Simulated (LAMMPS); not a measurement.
MD of CdSe (zinc blende) with 50 % of Cd sites Hg at zero pressure over temperature, 4096 atoms; each row names its start.

Method: classical MD, pair style sw, file CdTeZnSeHgS0.sw (LAMMPS).

```json
[
 {"T (K), start": "300, crystal", "state": "crystal; no diffusion seen in 30 ps", "volume": "28.0865 ± 0.0001 Å³/atom", "enthalpy": "-2.0521 ± 0.0001 eV/atom", "first peak of g(r), Hg-Se": "2.63 Å, height 15.9", "coordination number of Hg by Se": "4.00 (counted to 3.66 Å)", "D(Cd)": "-", "D(Hg)": "-", "D(Se)": "-", "viscosity": "-"},
 {"T (K), start": "890, crystal", "state": "crystal; no diffusion seen in 30 ps", "volume": "28.3927 ± 0.0007 Å³/atom", "enthalpy": "-1.8914 ± 0.0001 eV/atom", "first peak of g(r), Hg-Se": "2.64 Å, height 9.2", "coordination number of Hg by Se": "4.00 (counted to 3.74 Å)", "D(Cd)": "-", "D(Hg)": "-", "D(Se)": "-", "viscosity": "-"},
 {"T (K), start": "1210, melt", "state": "liquid", "volume": "30.42 ± 0.04 Å³/atom", "enthalpy": "-1.490 ± 0.003 eV/atom", "first peak of g(r), Hg-Se": "2.73 Å, height 4.4", "coordination number of Hg by Se": "3.60 (counted to 3.54 Å)", "D(Cd)": "(4.0 ± 0.1) × 10^-6 cm²/s", "D(Hg)": "(1.23 ± 0.03) × 10^-5 cm²/s", "D(Se)": "(6.4 ± 0.2) × 10^-6 cm²/s", "viscosity": "-"},
 {"T (K), start": "1470, melt", "state": "liquid", "volume": "31.52 ± 0.03 Å³/atom", "enthalpy": "-1.3367 ± 0.0004 eV/atom", "first peak of g(r), Hg-Se": "2.77 Å, height 3.7", "coordination number of Hg by Se": "3.56 (counted to 3.62 Å)", "D(Cd)": "(2.67 ± 0.05) × 10^-5 cm²/s", "D(Hg)": "(4.8 ± 0.1) × 10^-5 cm²/s", "D(Se)": "(3.32 ± 0.03) × 10^-5 cm²/s", "viscosity": "2.1 ± 0.4 mPa s"},
 {"T (K), start": "1780, melt", "state": "liquid", "volume": "33.93 ± 0.06 Å³/atom", "enthalpy": "-1.178 ± 0.002 eV/atom", "first peak of g(r), Hg-Se": "2.76 Å, height 3.3", "coordination number of Hg by Se": "3.26 (counted to 3.62 Å)", "D(Cd)": "(7.5 ± 0.1) × 10^-5 cm²/s", "D(Hg)": "(1.09 ± 0.01) × 10^-4 cm²/s", "D(Se)": "(8.18 ± 0.08) × 10^-5 cm²/s", "viscosity": "0.84 ± 0.07 mPa s"}
]
```

Caution (rows 300, crystal; 890, crystal): the random arrangement on this lattice is imposed, and need not be a phase that exists in equilibrium.

Caution (rows 890, crystal; 1210, melt; 1470, melt; 1780, melt): a run this short can hold a crystal over, or a liquid under, the potential's own melting point, which these runs don't give.

Caution (row 1210, melt): enthalpy drifts during the constant-pressure average: a transition or slow ageing; fluctuation values are void.

Caution (rows 1210, melt; 1470, melt; 1780, melt): the real alloy melts over a range of temperatures, not congruently, and loses its more volatile elements when open.

States go by the mean squared displacement: a species diffuses where it passes 1.5 Å², still rises and gives D over 1e-6 cm²/s; a crystal has left its structure where atoms lie 0.35 Å off their sites on average or a cubic box changes its shape by 3 %, or the axial ratios of another lie 8 % off the starting cell's, which the potential's own relaxation can also do.

Errors of D are the spread over four groups of atoms in one short run; a floor of about 5 %, a picked value, is safer.

Uncertainties are statistical and leave out the potential's own error.
